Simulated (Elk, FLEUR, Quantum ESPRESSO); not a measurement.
## Code comparison for Pr (P6_3/mmc, 2 atoms in the cell)

Self-consistent single point.

```yaml
crystal:
  lattice:
    - [3.66551, 0.00000, 0.00000]
    - [-1.83276, 3.17443, 0.00000]
    - [0.00000, 0.00000, 5.95130]
  atoms:
    - { symbol: Pr, position: [0.33333, 0.66667, 0.25000], spin: 2.0 }
    - { symbol: Pr, position: [0.66667, 0.33333, 0.75000], spin: 2.0 }
```
(The spins are starting values, not results.)

All programs got the same cell, k-point mesh and kind of occupations, and a ferromagnetic start, set by these moments or, in Elk, by local magnetic fields that fade during the run (in Quantum ESPRESSO's words: occupations = smearing; smearing = gauss; degauss = 0.019992 Ry; nspin = 2; K_POINTS = automatic 8 8 5 0 0 0); potentials, basis and cutoffs are each program's usual ones.

```json
[
 {"code": "Quantum ESPRESSO", "model": "PBE, SSSP 1.1.2 efficiency (PBE) pseudopotentials", "size of the net moment (μB/atom)": "2.74", "cutoff": "50 Ry"},
 {"code": "Elk", "model": "PBE, all-electron FP-LAPW, Elk's shipped species files, APW+lo basis with extra local orbitals", "size of the net moment (μB/atom)": "2.90", "cutoff": "rgkmax 8"},
 {"code": "FLEUR", "model": "PBE, all-electron FLAPW (FLEUR), scalar-relativistic valence", "size of the net moment (μB/atom)": "2.90", "cutoff": "Kmax 3.8 1/bohr"}
]
```

The net moments differ, which can mean other magnetic states; other values may part for that reason too.

The spread over the programs that give each value: size of the net moment within 0.16 μB/atom.

The starting cell was generated: these elements placed on a structure prototype, without a prior relaxation; it need not be a known phase or ordering of this composition. Its lattice was rescaled by a random factor within 2.5 % of one. On Quantum ESPRESSO's run: Spin-orbit coupling is off. The magnetic order is the one reached from the typed start; others were not searched systematically. With U or open f shells several self-consistent states can exist. The f electrons are in the valence without U or exact exchange, which can misplace them near the Fermi level. Spin-orbit terms, which matter for f shells, are left out.

Problem. Why do the programs differ, and what cannot be compared?

Solution. Differences of this kind can come from the potentials, where these differ, and from what each basis and cutoff leave unconverged. The zero of total energies and Fermi levels follows the potentials and each program's conventions, so they are not compared here. Elk and FLEUR treat all electrons, but the usual bases taken here (sphere radii, linearisation, local orbitals, empty states) were not tested for convergence, so the values are no reference for the others. Site moments depend on each program's spheres or projections; the total moment of the cell does not.

Left out of this page: unnamed code (unsound by tests on forces, stress, charge or solver warnings); GPAW (failed or unconverged).
